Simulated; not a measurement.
We look at the surface energy of the Pt(111) slab, the mean of its two faces. Reaction: 9 Pt (fcc) → cell A.

Cell A: a slab of Pt (fcc, Fm-3m) cut along (111), 9 atoms, hexagonal cell of 2.81 Å (6.8 Å²), symmetry P-3m1, 18.3 Å thick under 16 Å of vacuum, in-plane vectors held at the crystal's; planes from bottom to top: Pt × 9; all atoms within 0.5 Å of the crystal's sites, so no reconstruction; spin state with PBE: run without spin, k-point mesh 19×19×1.
```yaml
crystal:
  lattice:
    - [2.80850, 0.00000, 0.00000]
    - [1.40425, 2.43224, 0.00000]
    - [0.00000, 0.00000, 34.34508]
  atoms:
    - { symbol: Pt, position: [0.33333, 0.33333, 0.23306] }
    - { symbol: Pt, position: [0.66667, 0.66667, 0.30028] }
    - { symbol: Pt, position: [0.00000, 0.00000, 0.36667] }
    - { symbol: Pt, position: [0.33333, 0.33333, 0.43322] }
    - { symbol: Pt, position: [0.66667, 0.66667, 0.50000] }
    - { symbol: Pt, position: [0.00000, 0.00000, 0.56678] }
    - { symbol: Pt, position: [0.33333, 0.33333, 0.63333] }
    - { symbol: Pt, position: [0.66667, 0.66667, 0.69972] }
    - { symbol: Pt, position: [0.00000, 0.00000, 0.76694] }
```

Reference: Pt (fcc, Fm-3m), 1 atom in the cell, a perfect crystal on lattice vectors that match the other cells', k-point mesh 19×19×20 on the run's own vectors.

Computed with an electronic-structure code (plane waves, PAW), its PAW set soft_1, cutoff 420 eV, 500 eV for r2SCAN. The structures are at rest with PBE, within the held lattices; other levels are single points on them. Neutral cells; Fermi-Dirac smearing of at most 0.10 eV in the solids, energies taken to zero width. The lattices are those relaxed with PBE, so at other levels the solids can be strained, which adds to the spread. A dispersion term (D3(BJ), or D4 for r2SCAN) was computed beside these levels and is taken off wherever the name lacks it. No zero-point or thermal terms. Cells are local rest points, mostly with their start's symmetry. The runs are scalar-relativistic, without spin-orbit coupling. No correction for cell size.

What value does PBE give?

1.51 J/m², for 9 Pt (fcc) → cell A.

How does the value move with the functional?


| Method | value (J/m²) | less PBE |
|---|---|---|
| PBE+D3(BJ) | 2.41 | 0.90 |
| r2SCAN+D4 | 2.05 | 0.54 |

The levels span 0.90 J/m², from PBE (1.51) to PBE+D3(BJ) (2.41).

The program is a quantum-chemistry and plane-wave code.
